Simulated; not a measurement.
## Effect of one layer a cell, next layer not shifted, start P-3m1 on TaS2

Start from TaS2 (space group R3m, No. 160; a = 3.315 Å, c = 34.870 Å (hexagonal axes); a cell from a computed database, its experimental status unchecked; layered, stacked along the Cartesian z axis).

Modification: the base alternates octahedral and trigonal-prismatic layers (6R type); here only the octahedral layer is kept and repeated (1T type), so the coordination of half the Ta atoms changes along with the stacking (one layer a cell, next layer not shifted, start P-3m1; a/√3 is a third of the long diagonal of a hexagonal layer's cell, and shifts in brackets are in units of the in-plane vectors) and relaxed.

Computed with PBE-D3(BJ), PAW, 420 eV (without spin-orbit coupling), earlier PAW set. Settings: 16×16×8 k-points, 0.05 eV Fermi–Dirac smearing, for the changed cell.

- Volume per atom = 18.52 Å³ (base 18.44 Å³)
- Density = 7.33 g/cm³ (base 7.36 g/cm³)
- Shortest interatomic distance = 2.466 Å (base 2.462 Å)
- Energy relative to the base (σ→0) = +0.02 eV/atom (to 0.01 eV only: unlike meshes or grids)
- Band gap = zero (base zero)

Stability against distortions was not tested. Real 1T-TaS2 has a charge-density wave already at room temperature and becomes insulating at low temperature. The three-atom cell used here cannot show this, so the energy and the zero gap are those of the undistorted structure. The final runs are not spin-polarised.
